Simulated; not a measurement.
# Step by step: energy of one form of Si over another

We look at the energy of one form of Si over another. The value is E(A) − E(B), in meV per atom.

A: Si (Cmcm), 12 atoms in the cell; this is the open-framework allotrope Si24, which has been made by removing sodium from Na4Si24.
```
Si
1.0
   -3.85173     0.00000     0.00000
    1.92587    -5.37557     0.00000
    0.00000     0.00000    12.74999
Si
12
Direct
  0.75714   0.51429   0.94532
  0.24286   0.48571   0.05468
  0.24286   0.48571   0.44532
  0.75714   0.51429   0.55468
  0.42875   0.85751   0.15725
  0.57125   0.14249   0.84275
  0.57125   0.14249   0.65725
  0.42875   0.85751   0.34275
  0.97142   0.94284   0.90952
  0.02858   0.05716   0.09048
  0.02858   0.05716   0.40952
  0.97142   0.94284   0.59048
```

B: Si (diamond, Fd-3m), 2 atoms in the cell. Conventional cell: a = b = c = 5.470 Å, α = β = γ = 90.00°.

The program with PAW potentials; structures come from PBE relaxations, nuclei static, no net charge. The program runs with its PAW set soft_1. Other levels take these structures. The lattices are those relaxed with PBE, so at other levels the solids can be strained, which adds to the spread. Neither level's energies include a dispersion term. Space groups of crystals are read within 0.01 Å. No phonons were computed.

Total energies of the cells in eV, at zero smearing width. They compare only within one column; the weights balance every element.

| cell | atoms | weight | PBE | LDA |
|---|---|---|---|---|
| A: Si (Cmcm) | 12 | +1 | -7628.66204 | -7302.52596 |
| B: Si (diamond) | 2 | −6 | -1271.62301 | -1217.28378 |

PBE: (-7628.66204) − 6 × (-1271.62301) = 1.076 eV; dividing by 12 atoms gives 90 meV/atom.

LDA: (-7302.52596) − 6 × (-1217.28378) = 1.177 eV; dividing by 12 atoms gives 98 meV/atom.

What follows from the PBE value: Against the thermal energy at 300 K, k_BT = 25.9 meV, the difference of 89.7 meV per atom is 3.5 k_BT. To turn the order at 1000 K, where k_BT = 86.2 meV, the higher one would need 1.0 k_B per atom more entropy.
